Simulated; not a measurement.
Seebeck coefficient (μV/K, mean over directions) of n-type monolayer black phosphorus (phosphorene) against carrier density, HSE06, rigid bands. Computed gap 1.58 eV; densities at which minority carriers matter at this gap, or further valleys turn the trend, are left out. Conductivity mass 0.32 mₑ (harmonic mean over directions), N_c = 4.9e12 cm⁻² at 300 K.

```csv
electron density,300 K,500 K
1.8e9 cm⁻²,-852,-910
1.8e10 cm⁻²,-653,-712
1.8e11 cm⁻²,-455,-513
5.4e11 cm⁻²,-360,-419
1.8e12 cm⁻²,-257,-316
5.4e12 cm⁻²,-164,-225
1.8e13 cm⁻²,-78,-143
5.4e13 cm⁻²,-71,?
1.8e14 cm⁻²,?,-66
```

Question: Some entries are withheld; supply them.

Answer: 
- 5.4e13 cm⁻², 500 K: -114
- 1.8e14 cm⁻², 300 K: -45

Rigid bands with a gap fixed in temperature, one relaxation time for all states, no polarons or phonon drag, and whether or not such doping can be reached. Spin-orbit coupling is left out. Geometry: cell and atoms relaxed with PBE.
